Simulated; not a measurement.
```xyz
18
Lattice="26.5000 0.0000 0.0000 0.0000 14.5000 0.0000 0.0000 0.0000 3.2921" Properties=species:S:1:pos:R:3 pbc="T T T"
Se     5.4783     5.6758     3.2921
Se     5.4783     8.8242     3.2921
W      6.5733     7.2500     1.6461
Se     8.4626     5.5543     1.6461
Se     8.4626     8.9457     1.6461
W      9.4235     7.2500     3.2921
Se    11.3379     5.5680     3.2921
Se    11.3379     8.9320     3.2921
W     12.3086     7.2500     1.6461
Se    14.2208     5.5647     1.6461
Se    14.2208     8.9353     1.6461
W     15.1753     7.2500     3.2921
Se    17.1173     5.5829     3.2921
Se    17.1173     8.9171     3.2921
W     18.1678     7.2500     1.6461
Se    20.1453     5.3984     1.6461
Se    20.1453     9.1016     1.6461
W     20.4490     7.2500     3.2921
```

Level of theory: PBE (plane waves to 420 eV, PAW). Mesh 1×1×20. Collinear spin, started with opposed moments, and moments remain. One-dimensional cell, images about 11 Å apart. A model structure. Symmetry and one short period hold its shape; lower forms weren't sought. Values not marked SOC lack spin–orbit coupling. Fermi–Dirac width 0.05 eV. The two edges differ, and the field of the images 11 Å away isn't corrected. Buckling under compression is shut out by symmetry and the short period.

Q: Say what this body is, and give its properties.

A: Zigzag WSe2 nanoribbon, N = 6, bare edges. A hypothetical model, cut from the flat sheet.
| Item | Result |
|---|---|
| largest distance between nuclei across the axis | 15.06 Å |
| edge energy against the flat WSe2 sheet, per length of one edge | +0.620 eV/Å |
| net spin moment | 0.50 μB a period |
| PBE gap | none (under 0.01 eV) |
| axial stiffness dF/dε | 187 nN |
